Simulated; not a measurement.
Data:

End structure of the (221) surface of cubic HfO2 (a high-symmetry phase, unstable at 0 K and held by its symmetry) in its 1x1 cell (cut with top plane Hf, bottom plane Hf), relaxed from an ideal cut (the real face may reconstruct), outermost plane spacing 0.42 Å in the ideal cut (one of several cuts of this face), with 1 Hf a cell over the bulk's ratio (in the relaxation 4 Hf–O bonds broke):

```xyz
40
Lattice="3.6045 0.0000 0.0000 0.0000 10.8135 0.0000 0.0000 0.0000 27.5000" Properties=species:S:1:pos:R:3 pbc="T T T"
Hf     1.8023     7.1041     8.0770
O      0.0000     8.3711     8.1352
O      1.8023     3.0265     8.6029
Hf     0.0000     4.2615     9.0211
O      1.8023     5.4319     9.2370
O      0.0000     0.5432     9.3321
Hf     1.8023     1.4396    10.0264
O      0.0000     2.8375    10.5367
O      1.8023     7.8479     9.9289
Hf     0.0000     9.3292    10.0301
O      1.8023    -0.6131    10.6582
O      0.0000     5.3911    11.0782
Hf     1.8023     6.4149    11.4364
O      0.0000     7.9792    11.7776
O      1.8023     1.8439    12.0859
Hf     0.0000     3.4065    12.5015
O      1.8023     4.4130    12.7418
O      0.0000    10.5077    13.1121
Hf     1.8023     0.5260    13.7295
O      0.0000     2.0799    14.0790
O      1.8023     6.9314    13.4210
Hf     0.0000     8.4852    13.7705
O      1.8023     9.3171    14.3879
O      0.0000     4.5983    14.7582
Hf     1.8023     5.6048    14.9985
O      0.0000     7.1674    15.4141
O      1.8023     1.0321    15.7224
Hf     0.0000     2.5964    16.0636
O      1.8023     3.6202    16.4218
O      0.0000     9.6244    16.8418
Hf     1.8023    10.4956    17.4699
O      0.0000     1.1634    17.5711
O      1.8023     6.1738    16.9633
Hf     0.0000     7.5717    17.4736
O      1.8023     8.4681    18.1679
O      0.0000     3.5794    18.2630
Hf     1.8023     4.7498    18.4789
O      0.0000     5.9848    18.8971
O      1.8023     0.6402    19.3648
Hf     0.0000     1.9072    19.4230
```

Set-up: 40 atoms, Hf14O26, 11.0 Å thick at the start; mesh 7x3x1; 0.025 eV smearing; dipole correction on; all atoms relaxed; symmetry of the start imposed; no spin, no spin-orbit, no U.

Q: Give the ionisation potential (bulk valence edge below the top vacuum level) at the level PBE.

A: 6.03 eV

Q: Give the electron affinity (the ionisation potential less the bulk band gap) at the level PBE.

A: 2.29 eV
